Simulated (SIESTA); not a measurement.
**Input and output of a self-consistent single point for CaMg6NiO8 (P4/mmm, 16 atoms in the cell) (SIESTA)**

Method: LDA PW92, numerical atomic orbitals DZP, PseudoDojo LDA standard norm-conserving potentials (rewritten from UPF to PSML) (SIESTA 5.4.2).

Input as run:

```
# files in the folder: Ca.psml Mg.psml Ni.psml O.psml (PseudoDojo LDA standard)
SystemName  CaMg6NiO8
SystemLabel camg6nio8

NumberOfAtoms                16
NumberOfSpecies              4
%block ChemicalSpeciesLabel
  1 20 Ca
  2 12 Mg
  3 28 Ni
  4 8 O
%endblock ChemicalSpeciesLabel
LatticeConstant              4.367690 Ang
%block LatticeVectors
     1.000000000    0.000000000    0.000000000
     0.000000000    1.000000000    0.000000000
     0.000000000    0.000000000    1.976612351
%endblock LatticeVectors
AtomicCoordinatesFormat      Bohr
%block AtomicCoordinatesAndAtomicSpecies
     0.000000000    0.000000000    0.000000000  1
     4.126868949    4.126868949    0.000000000  2
     4.126868949    4.126868949    8.157220135  2
     0.000000000    4.126868949    4.205862702  2
     0.000000000    4.126868949   12.108577569  2
     4.126868949    0.000000000    4.205862702  2
     4.126868949    0.000000000   12.108577569  2
     0.000000000    0.000000000    8.157220135  3
     0.000000000    0.000000000    4.312395997  4
     0.000000000    0.000000000   12.002044274  4
     4.126868949    4.126868949    4.099655696  4
     4.126868949    4.126868949   12.214784575  4
     0.000000000    4.126868949    0.000000000  4
     4.126868949    0.000000000    0.000000000  4
     0.000000000    4.126868949    8.157220135  4
     4.126868949    0.000000000    8.157220135  4
%endblock AtomicCoordinatesAndAtomicSpecies

XC.functional                LDA
XC.authors                   PW92
PAO.BasisSize                DZP
PAO.EnergyShift              0.01 Ry
MeshCutoff                   350 Ry
%block kgrid.MonkhorstPack
    7   0   0  0.0
    0   7   0  0.0
    0   0   4  0.0
%endblock kgrid.MonkhorstPack
OccupationFunction           MP
OccupationMPOrder            0
ElectronicTemperature        116.05 K
Spin                         polarized
%block DM.InitSpin
  1 +0.00
  2 +0.00
  3 +0.00
  4 +0.00
  5 +0.00
  6 +0.00
  7 +0.00
  8 +2.00
  9 +0.00
  10 +0.00
  11 +0.00
  12 +0.00
  13 +0.00
  14 +0.00
  15 +0.00
  16 +0.00
%endblock DM.InitSpin

MaxSCFIterations             150
SCF.Mixer.Method             Pulay
SCF.Mixer.Weight             0.1
SCF.Mixer.History            8
SCF.DM.Tolerance             1.0E-05
Diag.ParallelOverK           true
WriteForces                  true
Charge.Mulliken              end
```

Log, with long lists cut:

```
reinit: Reading from file input.fdf

reinit: System Name: CaMg6NiO8
reinit: System Label: camg6nio8

NOTE on units for spin output:
{S} is the spin magnetic moment, in units of the Bohr magneton,
assuming a g-factor for the electron spin of exactly 2.
The spin magnetic moment is then numerically equal to the charge inbalance,
in units of electrons, between the spin-up and -down channels.

coor:   Atomic-coordinates input format  =     Cartesian coordinates
coor:                                            (in Bohr units)

siesta: Atomic coordinates (Bohr) and species
siesta:      0.00000   0.00000   0.00000  1        1
siesta:      4.12687   4.12687   0.00000  2        2
siesta:      4.12687   4.12687   8.15722  2        3
siesta:      0.00000   4.12687   4.20586  2        4
siesta:      0.00000   4.12687  12.10858  2        5
siesta:      4.12687   0.00000   4.20586  2        6
siesta:      4.12687   0.00000  12.10858  2        7
siesta:      0.00000   0.00000   8.15722  3        8
siesta:      0.00000   0.00000   4.31240  4        9
siesta:      0.00000   0.00000  12.00204  4       10
siesta:      4.12687   4.12687   4.09966  4       11
siesta:      4.12687   4.12687  12.21478  4       12
siesta:      0.00000   4.12687   0.00000  4       13
siesta:      4.12687   0.00000   0.00000  4       14
siesta:      0.00000   4.12687   8.15722  4       15
siesta:      4.12687   0.00000   8.15722  4       16

siesta: System type = bulk

initatomlists: Number of atoms, orbitals, and projectors:     16   186   188

siesta: ******************** Simulation parameters ****************************
redata: Spin configuration                          = collinear
redata: Time-Reversal Symmetry                      = T
redata: Number of Atomic Species                    =        4
redata: Mesh Cutoff                                 =   350.0000 Ry
redata: Net charge of the system                    =     0.0000 |e|
   [... lines left out ...]
superc: Number of atoms, orbitals, and projectors:   1200  13950  14100

outcell: Unit cell vectors (Ang):
        4.367690    0.000000    0.000000
        0.000000    4.367690    0.000000
        0.000000    0.000000    8.633230

outcell: Cell vector modules (Ang)   :    4.367690    4.367690    8.633230
outcell: Cell angles (23,13,12) (deg):     90.0000     90.0000     90.0000
outcell: Cell volume (Ang**3)        :    164.6937
new_DM -- step:     1
Initializing Density Matrix...

Attempting to read DM from file... Failed...
initDM: WARNING: atom 1 has a closed-shell and cannot be polarized
initDM: WARNING: atom 2 has a closed-shell and cannot be polarized
initDM: WARNING: atom 3 has a closed-shell and cannot be polarized
initDM: WARNING: atom 4 has a closed-shell and cannot be polarized
initDM: WARNING: atom 5 has a closed-shell and cannot be polarized
initDM: WARNING: atom 6 has a closed-shell and cannot be polarized
initDM: WARNING: atom 7 has a closed-shell and cannot be polarized
DM filled with atomic data (user-defined):

InitMesh: MESH = 50 x 50 x 100 = 250000
InitMesh: Mesh cutoff (required, used) =   350.000   362.192 Ry

stepf: Methfessel-Paxton step function
       Using Hermite-Gauss polynomials of order  0
        iscf     Eharris(eV)        E_KS(eV)     FreeEng(eV)     dDmax    Ef(eV) dHmax(eV)
   scf:    1   -18741.560008   -18852.610930   -18852.611601  0.767775 -1.922830 43.223778
     spin moment: {S} , |S| = {        0.0        0.0    2.94898 }     2.94898
   scf:    2   -18909.511543   -18890.675509   -18890.675692  0.371125 -4.769579  7.893218
     spin moment: {S} , |S| = {        0.0        0.0    2.00000 }     2.00000
   scf:    3   -18898.207663   -18894.796344   -18894.796535  0.051474 -5.398298  4.200981
     spin moment: {S} , |S| = {        0.0        0.0    1.99896 }     1.99896
   scf:    4   -18895.033158   -18896.659860   -18896.660337  0.350393 -5.749077  6.807587
     spin moment: {S} , |S| = {        0.0        0.0    1.30612 }     1.30612
   scf:    5   -18895.432852   -18896.079866   -18896.080382  0.023337 -5.873827  8.815186
     spin moment: {S} , |S| = {        0.0        0.0    1.29488 }     1.29488
   scf:    6   -18895.430533   -18897.062756   -18897.062939  0.304866 -4.543176  4.838732
   [... lines left out ...]
   scf:  143   -18897.505778   -18897.505776   -18897.506159  0.000069 -4.924983  0.001061
     spin moment: {S} , |S| = {        0.0        0.0    1.30612 }     1.30612
   scf:  144   -18897.505776   -18897.505776   -18897.506159  0.000064 -4.925487  0.000786
     spin moment: {S} , |S| = {        0.0        0.0    1.30612 }     1.30612
   scf:  145   -18897.505777   -18897.505777   -18897.506159  0.000026 -4.925495  0.000509
     spin moment: {S} , |S| = {        0.0        0.0    1.30612 }     1.30612
   scf:  146   -18897.505777   -18897.505777   -18897.506159  0.000026 -4.925613  0.000260
     spin moment: {S} , |S| = {        0.0        0.0    1.30612 }     1.30612
   scf:  147   -18897.505777   -18897.505777   -18897.506159  0.000015 -4.925613  0.000173
     spin moment: {S} , |S| = {        0.0        0.0    1.30612 }     1.30612
   scf:  148   -18897.505777   -18897.505777   -18897.506159  0.000003 -4.925619  0.000154
     spin moment: {S} , |S| = {        0.0        0.0    1.30612 }     1.30612
SCF Convergence by DM+H criterion
max |DM_out - DM_in|         :     0.0000028075
max |H_out - H_in|      (eV) :     0.0001543427
SCF cycle converged after 148 iterations

Using DM_out to compute the final energy and forces

siesta: E_KS(eV) =           -18897.5058

siesta: E_KS - E_eggbox =    -18897.5058

siesta: Atomic forces (eV/Ang):
     1    0.000000    0.000000   -0.000000
     2   -0.000000   -0.000000    0.000000
     3   -0.000000   -0.000000   -0.000000
     4    0.000000   -0.000000    0.247582
     5    0.000000   -0.000000   -0.247582
     6   -0.000000    0.000000    0.247582
     7   -0.000000    0.000000   -0.247582
     8    0.000000    0.000000    0.000000
     9    0.000000    0.000000    0.419197
    10    0.000000    0.000000   -0.419197
    11    0.000000    0.000000    0.016767
    12    0.000000    0.000000   -0.016766
    13   -0.000000   -0.000000    0.000000
    14   -0.000000   -0.000000    0.000000
    15   -0.000000   -0.000000   -0.000000
    16   -0.000000   -0.000000   -0.000000
   Tot   -0.000000   -0.000000   -0.000000
   Max    0.419197
   Res    0.111542    sqrt( Sum f_i^2 / 3N )
   Max    0.419197    constrained

Stress tensor Voigt[x,y,z,yz,xz,xy] (kbar):       97.92       97.92      111.82       -0.00       -0.00        0.00
(Free)E + p*V (eV/cell)   -18908.0479
Target enthalpy (eV/cell)   -18897.5062

siesta: Program's energy decomposition (eV):
siesta: Ebs     =     -4406.505414
siesta: Eions   =     24435.000137
siesta: Ena     =      2122.908301
siesta: Ekin    =     10455.659923
siesta: Enl     =     -4189.870899
siesta: Eso     =         0.000000
siesta: Edftu   =         0.000000
siesta: DEna    =        82.649556
siesta: DUscf   =         7.129143
siesta: DUext   =         0.000000
siesta: Ex      =     -2678.516175
siesta: Ec      =      -262.465488
siesta: Exc     =     -2940.981663
siesta: Eharris =    -18897.505777
siesta: Etot    =    -18897.505777
siesta: FreeEng =    -18897.506159

siesta: Atomic forces (eV/Ang):
siesta:      1    0.000000    0.000000   -0.000000
siesta:      2   -0.000000   -0.000000    0.000000
siesta:      3   -0.000000   -0.000000   -0.000000
   [... lines left out ...]
siesta: Cell volume =        164.693676 Ang**3
siesta:        -102.55242015        -90.07259818  kBar
   [... lines left out ...]
  13  3.446   0.847   0.009   1.162   0.975   0.998  -0.246  -0.147  -0.161
              0.001   0.001   0.002   0.001   0.004
  14  3.446   0.847   0.009   0.998   0.975   1.162  -0.161  -0.147  -0.246
              0.001   0.001   0.002   0.001   0.004
  15  3.310   0.838   0.021   0.767   1.023   0.985  -0.044  -0.159  -0.135
              0.004   0.004   0.002   0.001   0.003
  16  3.310   0.838   0.021   0.985   1.023   0.767  -0.135  -0.159  -0.044
              0.004   0.001   0.002   0.004   0.003

mulliken: Qtot =       67.347

Mulliken Atomic Populations:
Atom #   charge [q] valence [e]      Sz [e]  Species
     1     1.684214    8.315786    0.010015  Ca
     2     0.611416    9.388584   -0.001844  Mg
     3     0.781517    9.218483   -0.007529  Mg
     4     0.675966    9.324034   -0.003707  Mg
     5     0.675966    9.324034   -0.003707  Mg
     6     0.675966    9.324034   -0.003707  Mg
     7     0.675966    9.324034   -0.003707  Mg
     8     0.443873   17.556127    1.098950  Ni
     9    -0.752159    6.752159    0.049022  O
    10    -0.752159    6.752159    0.049022  O
    11    -0.787255    6.787255   -0.000490  O
    12    -0.787255    6.787255   -0.000490  O
    13    -0.892809    6.892809    0.001035  O
    14    -0.892809    6.892809    0.001035  O
    15    -0.680220    6.680220    0.061112  O
    16    -0.680220    6.680220    0.061112  O
 Total     0.000000                1.306122
```

The run converged in 148 iterations.

The starting cell comes from a database of computed structures (which also holds hypothetical and non-ambient phases and stackings), without a prior relaxation at this level. With one magnetic atom in the cell only a parallel order is possible. Values carry the incompleteness of an atom-centred basis. With a pressure of about -10 GPa the cell is away from its equilibrium volume at this level.

Cost on one core of a shared machine: roughly 30 min.
